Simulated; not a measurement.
Consider the energy of cell A over Al2O3 (corundum) and H2 (gas). Reaction: 24 Al2O3 (corundum) + 1/2 H2 (gas) → cell A. The sign is products less reactants. The value is per atom of the right-hand side.

Cell A: a cell of composition Al48HO72, 3.85 g/cm³, strained in plane, with a, b and their angle held at those of Al2O3 (corundum, R-3c); spin state with PBE: no moments, though the number of electrons is odd, so the odd electron is shared evenly by both spins and a spin-polarised state may lie lower; k-point mesh 3×3×2.
```yaml
crystal:
  lattice:
    - [9.61603, 0.00000, -0.00794]
    - [-4.80801, 8.32772, 0.01324]
    - [-0.01084, 0.01461, 13.18594]
  atoms:
    - { symbol: Al, position: [0.99984, 0.99918, 0.14720] }
    - { symbol: Al, position: [0.33309, 0.16576, 0.18510] }
    - { symbol: Al, position: [0.16604, 0.33309, 0.01911] }
    - { symbol: Al, position: [0.16583, 0.33223, 0.31388] }
    - { symbol: Al, position: [0.32436, 0.15016, 0.47583] }
    - { symbol: Al, position: [0.16739, 0.33349, 0.51981] }
    - { symbol: Al, position: [0.99770, 0.99801, 0.35022] }
    - { symbol: Al, position: [0.99823, 0.99903, 0.64815] }
    - { symbol: Al, position: [0.16615, 0.33380, 0.81521] }
    - { symbol: Al, position: [0.99938, 0.99994, 0.85269] }
    - { symbol: Al, position: [0.32563, 0.16288, 0.68878] }
    - { symbol: Al, position: [0.33265, 0.16601, 0.98152] }
    - { symbol: O, position: [0.34654, 0.99904, 0.25026] }
    - { symbol: O, position: [0.48613, 0.16602, 0.08334] }
    - { symbol: O, position: [0.99983, 0.34594, 0.24989] }
    - { symbol: O, position: [0.33280, 0.31909, 0.08321] }
    - { symbol: O, position: [0.15340, 0.15232, 0.25042] }
    - { symbol: O, position: [0.18004, 0.01308, 0.08328] }
    - { symbol: O, position: [0.18324, 0.16649, 0.58349] }
    - { symbol: O, position: [0.32569, 0.33205, 0.41972] }
    - { symbol: O, position: [0.33383, 0.01613, 0.58203] }
    - { symbol: O, position: [0.16836, 0.48487, 0.41703] }
    - { symbol: O, position: [0.49854, 0.33958, 0.57799] }
    - { symbol: O, position: [0.01611, 0.17939, 0.41679] }
    - { symbol: O, position: [0.01325, 0.33328, 0.91675] }
    - { symbol: O, position: [0.15024, 0.99781, 0.75085] }
    - { symbol: O, position: [0.16641, 0.18027, 0.91650] }
    - { symbol: O, position: [0.00040, 0.15348, 0.74973] }
    - { symbol: O, position: [0.31916, 0.48663, 0.91758] }
    - { symbol: O, position: [0.34806, 0.34846, 0.75030] }
    - { symbol: Al, position: [0.99971, 0.49929, 0.14748] }
    - { symbol: Al, position: [0.33329, 0.66596, 0.18536] }
    - { symbol: Al, position: [0.16638, 0.83308, 0.01913] }
    - { symbol: Al, position: [0.16568, 0.83095, 0.31357] }
    - { symbol: Al, position: [0.33482, 0.66622, 0.48131] }
    - { symbol: Al, position: [0.16478, 0.82839, 0.51876] }
    - { symbol: Al, position: [0.00135, 0.49925, 0.35142] }
    - { symbol: Al, position: [0.00024, 0.49934, 0.64888] }
    - { symbol: Al, position: [0.16590, 0.83252, 0.81586] }
    - { symbol: Al, position: [0.99959, 0.50005, 0.85263] }
    - { symbol: Al, position: [0.33176, 0.66921, 0.68599] }
    - { symbol: Al, position: [0.33312, 0.66720, 0.98174] }
    - { symbol: O, position: [0.34688, 0.49875, 0.25027] }
    - { symbol: O, position: [0.48613, 0.66649, 0.08345] }
    - { symbol: O, position: [0.99926, 0.84551, 0.24931] }
    - { symbol: O, position: [0.33295, 0.81931, 0.08350] }
    - { symbol: O, position: [0.15313, 0.65176, 0.25012] }
    - { symbol: O, position: [0.17999, 0.51326, 0.08360] }
    - { symbol: O, position: [0.18053, 0.66567, 0.58395] }
    - { symbol: O, position: [0.31955, 0.83240, 0.41699] }
    - { symbol: O, position: [0.33552, 0.51418, 0.58476] }
    - { symbol: O, position: [0.16125, 0.97934, 0.41478] }
    - { symbol: O, position: [0.48659, 0.82050, 0.58350] }
    - { symbol: O, position: [0.01335, 0.67764, 0.41681] }
    - { symbol: O, position: [0.01322, 0.83319, 0.91705] }
    - { symbol: O, position: [0.15311, 0.50075, 0.75053] }
    - { symbol: O, position: [0.16654, 0.68041, 0.91684] }
    - { symbol: O, position: [0.00030, 0.65337, 0.75033] }
    - { symbol: O, position: [0.31956, 0.98677, 0.91633] }
    - { symbol: O, position: [0.34662, 0.84936, 0.74975] }
    - { symbol: Al, position: [0.49977, 0.99936, 0.14765] }
    - { symbol: Al, position: [0.83328, 0.16596, 0.18484] }
    - { symbol: Al, position: [0.66641, 0.33285, 0.01880] }
    - { symbol: Al, position: [0.66685, 0.33237, 0.31202] }
    - { symbol: Al, position: [0.83552, 0.16435, 0.48097] }
    - { symbol: Al, position: [0.67839, 0.33473, 0.51446] }
    - { symbol: Al, position: [0.50028, 0.99853, 0.35154] }
    - { symbol: Al, position: [0.50072, 0.00175, 0.64749] }
    - { symbol: Al, position: [0.66671, 0.33432, 0.81462] }
    - { symbol: Al, position: [0.49959, 0.00030, 0.85228] }
    - { symbol: Al, position: [0.83368, 0.16746, 0.68567] }
    - { symbol: Al, position: [0.83287, 0.16674, 0.98113] }
    - { symbol: O, position: [0.84677, 0.99932, 0.24988] }
    - { symbol: O, position: [0.98608, 0.16610, 0.08335] }
    - { symbol: O, position: [0.50030, 0.34651, 0.24929] }
    - { symbol: O, position: [0.83315, 0.31921, 0.08309] }
    - { symbol: O, position: [0.65309, 0.15204, 0.24966] }
    - { symbol: O, position: [0.68014, 0.01334, 0.08330] }
    - { symbol: O, position: [0.68134, 0.16756, 0.58285] }
    - { symbol: O, position: [0.82175, 0.33147, 0.41567] }
    - { symbol: O, position: [0.83363, 0.01370, 0.58299] }
    - { symbol: O, position: [0.66918, 0.48673, 0.41547] }
    - { symbol: O, position: [0.98710, 0.31953, 0.58351] }
    - { symbol: O, position: [0.51402, 0.17938, 0.41693] }
    - { symbol: O, position: [0.51339, 0.33304, 0.91724] }
    - { symbol: O, position: [0.65270, 0.00153, 0.74995] }
    - { symbol: O, position: [0.66613, 0.18048, 0.91605] }
    - { symbol: O, position: [0.49969, 0.15727, 0.74690] }
    - { symbol: O, position: [0.81952, 0.48652, 0.91668] }
    - { symbol: O, position: [0.84684, 0.34745, 0.74991] }
    - { symbol: Al, position: [0.49976, 0.49922, 0.14655] }
    - { symbol: Al, position: [0.83323, 0.66603, 0.18488] }
    - { symbol: Al, position: [0.66656, 0.83346, 0.01934] }
    - { symbol: Al, position: [0.66645, 0.83270, 0.31435] }
    - { symbol: Al, position: [0.83420, 0.66732, 0.48119] }
    - { symbol: Al, position: [0.66660, 0.83333, 0.51854] }
    - { symbol: Al, position: [0.50206, 0.50122, 0.34881] }
    - { symbol: Al, position: [0.50398, 0.51346, 0.65798] }
    - { symbol: Al, position: [0.66750, 0.83587, 0.81588] }
    - { symbol: Al, position: [0.50000, 0.50050, 0.85689] }
    - { symbol: Al, position: [0.83526, 0.66808, 0.68579] }
    - { symbol: Al, position: [0.83361, 0.66662, 0.98154] }
    - { symbol: O, position: [0.84742, 0.49929, 0.24937] }
    - { symbol: O, position: [0.98635, 0.66625, 0.08325] }
    - { symbol: O, position: [0.49982, 0.84612, 0.25001] }
    - { symbol: O, position: [0.83324, 0.81952, 0.08330] }
    - { symbol: O, position: [0.65316, 0.65289, 0.24941] }
    - { symbol: O, position: [0.68033, 0.51331, 0.08309] }
    - { symbol: O, position: [0.68138, 0.66897, 0.58488] }
    - { symbol: O, position: [0.81956, 0.83260, 0.41650] }
    - { symbol: O, position: [0.83537, 0.51428, 0.58299] }
    - { symbol: O, position: [0.66735, 0.98578, 0.41650] }
    - { symbol: O, position: [0.98707, 0.81980, 0.58339] }
    - { symbol: O, position: [0.51414, 0.67937, 0.41652] }
    - { symbol: O, position: [0.51350, 0.83415, 0.91709] }
    - { symbol: O, position: [0.65395, 0.50319, 0.75137] }
    - { symbol: O, position: [0.66690, 0.68128, 0.91773] }
    - { symbol: O, position: [0.49888, 0.65650, 0.75266] }
    - { symbol: O, position: [0.81956, 0.98692, 0.91668] }
    - { symbol: O, position: [0.84632, 0.84745, 0.75031] }
    - { symbol: H, position: [0.46947, 0.38903, 0.51935] }
```

Reference: Al2O3 (corundum, R-3c), 40 atoms in the cell, the relaxed perfect crystal repeated, atoms not moved again, k-point mesh 3×3×5 on the run's own vectors.

Reference: an isolated H2 molecule (singlet) in a box of 11 × 11 × 13 Å.

Computed with an electronic-structure code (plane waves, PAW), its PAW set soft_1, cutoff 420 eV, 500 eV for r2SCAN. The structures are at rest with PBE, within the held lattices; other levels are single points on them. Neutral cells; Fermi-Dirac smearing of at most 0.05 eV in the solids, energies taken to zero width. The lattices are those relaxed with PBE or held as stated, so at other levels the solids can be strained, which adds to the spread. Larger cells are relaxed from a start prepared with the learned potential CHGNet, on a coarser mesh till forces fall under 0.03 eV/Å, which some starts already meet. A dispersion term (D3(BJ), or D4 for r2SCAN) was computed beside these levels and is taken off wherever the name lacks it. Space groups of crystals are read within 0.01 Å. No zero-point or thermal terms. No structure search was made; lower ones may exist. No correction for cell size.

Task: Predict the value from PBE.

Result: 40 meV/atom, for 24 Al2O3 (corundum) + 1/2 H2 (gas) → cell A.

Task: How does the value move with the functional?

Result: 
| Functional | value (meV/atom) | less PBE |
|---|---|---|
| r2SCAN | 47 | 7 |

The levels shown span 7 meV/atom, from PBE (40) to r2SCAN (47).

The program is an electronic-structure code.
